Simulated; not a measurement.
Consider the following.

```
ZnO
1.0
    3.23518     0.00000     0.00000
   -1.61759     2.80175     0.00000
    0.00000     0.00000     5.21141
Zn O
2 2
Direct
  0.66667   0.33333   0.00216
  0.33333   0.66667   0.50216
  0.66667   0.33333   0.62304
  0.33333   0.66667   0.12304
```

No spin polarisation.

0.472 holes added to each cell, a density of 1.0×10^22 cm⁻³, with a uniform compensating background at fixed cell and a 300 K Fermi–Dirac width.

The values are results of r2SCAN (PAW; 500 eV plane waves; without spin-orbit coupling), not measurements. k-mesh 21×21×11 (Γ-centred); smearing 0.0259 eV (Fermi–Dirac).

Question: Predict the Fermi level from band edge, gap character and gap between the valence and conduction bands of the doped cell.

Answer: The Fermi level relative to the doped band's edge (positive inside the band; to 0.05 eV) is +0.40 eV and the gap character comes out as direct at Γ. The gap between the valence and conduction bands of the doped cell comes out as 1.63 eV, against 1.24 eV in undoped ZnO.

Carriers are added with a uniform compensating background; total energy and stress of such cells depend on the potential's zero and are not compared; many-body gap narrowing is missing at this level. No phonon test of stability was made. The cell was made from ZnO in the wurtzite structure (space group P6_3mc, No. 186) by this change: holes 1.0×10^22 cm⁻³.
